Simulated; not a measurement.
**Effect of Ca on a Cs site, symmetric start on Cs**

Base system: a 12-atom supercell of Cs in the bcc (W type) structure (space group Im-3m, No. 229; a = 6.011 Å) at its relaxed geometry.

The change: one Cs atom is replaced by Ca, atoms relaxed at fixed cell.

Calculations: PBEsol (PAW; 420 eV plane waves; no spin-orbit coupling). Settings: 4×4×3 k-points, 0.05 eV Fermi–Dirac smearing.

The energy gained by relaxation comes out as 0.06 eV and the largest displacement of a host atom from its site in the perfect cell amounts to 0.35 Å. The mean distance from the defect site to its nearest host atoms drops by 0.21 Å to 5.00 Å.

Final structure:

```yaml
crystal:
  lattice:
    - [-6.01062, 6.01062, 6.01062]
    - [6.01062, -6.01062, 6.01062]
    - [9.01592, 9.01592, -3.00531]
  atoms:
    - { symbol: Ca, position: [0.00000, 0.00000, 0.00000] }
    - { symbol: Cs, position: [0.00000, 0.50000, 0.00000] }
    - { symbol: Cs, position: [0.50000, 0.00000, 0.00000] }
    - { symbol: Cs, position: [0.50000, 0.50000, 0.00000] }
    - { symbol: Cs, position: [0.31367, 0.31367, 0.31810] }
    - { symbol: Cs, position: [0.15543, 0.15543, 0.68930] }
    - { symbol: Cs, position: [0.33316, 0.83177, 0.32904] }
    - { symbol: Cs, position: [0.16823, 0.66684, 0.67096] }
    - { symbol: Cs, position: [0.83177, 0.33316, 0.32904] }
    - { symbol: Cs, position: [0.66684, 0.16823, 0.67096] }
    - { symbol: Cs, position: [0.84457, 0.84457, 0.31070] }
    - { symbol: Cs, position: [0.68633, 0.68633, 0.68190] }
```

In so small a cell the defect repeats every few ångströms: this is an ordered compound, not a dilute defect. The defect started on the symmetric site and kept its symmetry, so it may sit on a saddle. The final runs are not spin-polarised. An odd electron count without spin: Cs11Ca. The defect cell is not spin-polarised.
